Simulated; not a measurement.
Electronic density of states of amorphous Si₂₄O₄₈Mo, density 2.31 g/cm³, on a 2×2×2 Γ-centred mesh with a Gaussian width of 0.1 eV; energies count from the Fermi level, whose place inside the gap is arbitrary. Cell and mesh are small, so fine structure isn't converged. Calculation: PBE, scalar-relativistic without spin-orbit coupling (plane waves to 420 eV, PAW). Sampling: a 2×2×2 Γ-centred mesh; Fermi-Dirac width 0.02 eV; no spin polarisation, so a moment on Mo, whose left-over d electrons could well carry one, was not tried; it would shift the levels near the Fermi energy and change their spacing. The usual formal charges leave 6 electrons over, so the level spacing at the Fermi energy parts defect or band states and needn't be the band gap. At PBE the levels at the filled edge of the gap are localised (band-tail or defect states). So small a spacing is near the bands' dispersion over the mesh, so it is a value of this cell and mesh.

It comes from a melt-quench run on a machine-learned potential (CHGNet), relaxed afterwards by DFT. O atoms were pushed apart under 1.9 Å during the dynamics, to hinder bonds among them. The hot cell started wider than the set density and was brought back towards it in steps. It is the lowest in DFT energy of 2 quenches. It is a model cell: composition and starting density were chosen by hand, and all elements were melted together. No dispersion term was used. Its density started from a set value of 2.31 and ended at 2.31 g/cm³. Cooling (nominally 400 K/ps over its main leg) ran many orders faster than in experiment, which tends to leave more defects and strain. One small periodic cell is one sample of the glass; other quenches scatter about these values. The volume was held where the preparation left it, at a PBE pressure of 0.9 GPa. Stress components on the final sampling reach 1.2 GPa. On a 2×2×2 Γ-centred mesh force components of up to 0.20 eV/Å stay, since the relaxation ran on the zone centre alone.

| E - EF (eV) | states/(eV atom) |
|---|---|
| -12.00 | 0.18 |
| -11.90 | 0.17 |
| -11.80 | 0.15 |
| -11.70 | 0.16 |
| -11.60 | 0.17 |
| -11.50 | 0.23 |
| -11.40 | 0.29 |
| -11.30 | 0.28 |
| -11.20 | 0.25 |
| -11.10 | 0.25 |
| -11.00 | 0.28 |
| -10.90 | 0.34 |
| -10.80 | 0.32 |
| -10.70 | 0.27 |
| -10.60 | 0.33 |
| -10.50 | 0.52 |
| -10.40 | 0.65 |
| -10.30 | 0.55 |
| -10.20 | 0.52 |
| -10.10 | 0.56 |
| -10.00 | 0.57 |
| -9.90 | 0.50 |
| -9.80 | 0.40 |
| -9.70 | 0.30 |
| -9.60 | 0.32 |
| -9.50 | 0.37 |
| -9.40 | 0.20 |
| -9.30 | 0.18 |
| -9.20 | 0.26 |
| -9.10 | 0.26 |
| -9.00 | 0.23 |
| -8.90 | 0.27 |
| -8.80 | 0.14 |
| -8.70 | 0.02 |
| -8.60 | 0.08 |
| -8.50 | 0.25 |
| -8.40 | 0.38 |
| -8.30 | 0.52 |
| -8.20 | 0.62 |
| -8.10 | 0.60 |
| -8.00 | 0.49 |
| -7.90 | 0.52 |
| -7.80 | 0.66 |
| -7.70 | 0.75 |
| -7.60 | 0.80 |
| -7.50 | 0.82 |
| -7.40 | 0.82 |
| -7.30 | 0.80 |
| -7.20 | 0.73 |
| -7.10 | 0.71 |
| -7.00 | 0.75 |
| -6.90 | 0.84 |
| -6.80 | 0.86 |
| -6.70 | 0.89 |
| -6.60 | 0.85 |
| -6.50 | 0.86 |
| -6.40 | 0.85 |
| -6.30 | 0.87 |
| -6.20 | 0.87 |
| -6.10 | 0.84 |
| -6.00 | 0.79 |
| -5.90 | 0.78 |
| -5.80 | 0.78 |
| -5.70 | 0.74 |
| -5.60 | 0.70 |
| -5.50 | 0.67 |
| -5.40 | 0.61 |
| -5.30 | 0.52 |
| -5.20 | 0.49 |
| -5.10 | 0.38 |
| -5.00 | 0.14 |
| -4.90 | 0.03 |
| -4.80 | 0.11 |
| -4.70 | 0.13 |
| -4.60 | 0.12 |
| -4.50 | 0.13 |
| -4.40 | 0.05 |
| -4.30 | 0.09 |
| -4.20 | 0.13 |
| -4.10 | 0.03 |
| -4.00 | 0.00 |
| -3.90 | 0.05 |
| -3.80 | 0.14 |
| -3.70 | 0.07 |
| -3.60 | 0.01 |
| -3.50 | 0.00 |
| -3.40 | 0.00 |
| -3.30 | 0.00 |
| -3.20 | 0.00 |
| -3.10 | 0.00 |
| -3.00 | 0.00 |
| -2.90 | 0.00 |
| -2.80 | 0.00 |
| -2.70 | 0.00 |
| -2.60 | 0.00 |
| -2.50 | 0.00 |
| -2.40 | 0.00 |
| -2.30 | 0.00 |
| -2.20 | 0.00 |
| -2.10 | 0.00 |
| -2.00 | 0.00 |
| -1.90 | 0.00 |
| -1.80 | 0.00 |
| -1.70 | 0.00 |
| -1.60 | 0.00 |
| -1.50 | 0.00 |
| -1.40 | 0.00 |
| -1.30 | 0.00 |
| -1.20 | 0.01 |
| -1.10 | 0.09 |
| -1.00 | 0.13 |
| -0.90 | 0.04 |
| -0.80 | 0.00 |
| -0.70 | 0.00 |
| -0.60 | 0.00 |
| -0.50 | 0.00 |
| -0.40 | 0.01 |
| -0.30 | 0.03 |
| -0.20 | 0.09 |
| -0.10 | 0.12 |
| 0.00 | 0.05 |
| 0.10 | 0.06 |
| 0.20 | 0.07 |
| 0.30 | 0.07 |
| 0.40 | 0.05 |
| 0.50 | 0.02 |
| 0.60 | 0.06 |
| 0.70 | 0.14 |
| 0.80 | 0.07 |
| 0.90 | 0.05 |
| 1.00 | 0.10 |
| 1.10 | 0.12 |
| 1.20 | 0.18 |
| 1.30 | 0.18 |
| 1.40 | 0.17 |
| 1.50 | 0.18 |
| 1.60 | 0.18 |
| 1.70 | 0.15 |
| 1.80 | 0.13 |
| 1.90 | 0.16 |
| 2.00 | 0.16 |
| 2.10 | 0.15 |
| 2.20 | 0.13 |
| 2.30 | 0.16 |
| 2.40 | 0.17 |
| 2.50 | 0.21 |
| 2.60 | 0.27 |
| 2.70 | 0.27 |
| 2.80 | 0.25 |
| 2.90 | 0.28 |
| 3.00 | 0.29 |
| 3.10 | 0.31 |
| 3.20 | 0.33 |
| 3.30 | 0.30 |
| 3.40 | 0.32 |
| 3.50 | 0.41 |
| 3.60 | 0.43 |
| 3.70 | 0.41 |
| 3.80 | 0.44 |

The level spacing at the Fermi energy on this mesh is 0.19 eV; the broadening fills part of it in the curve.
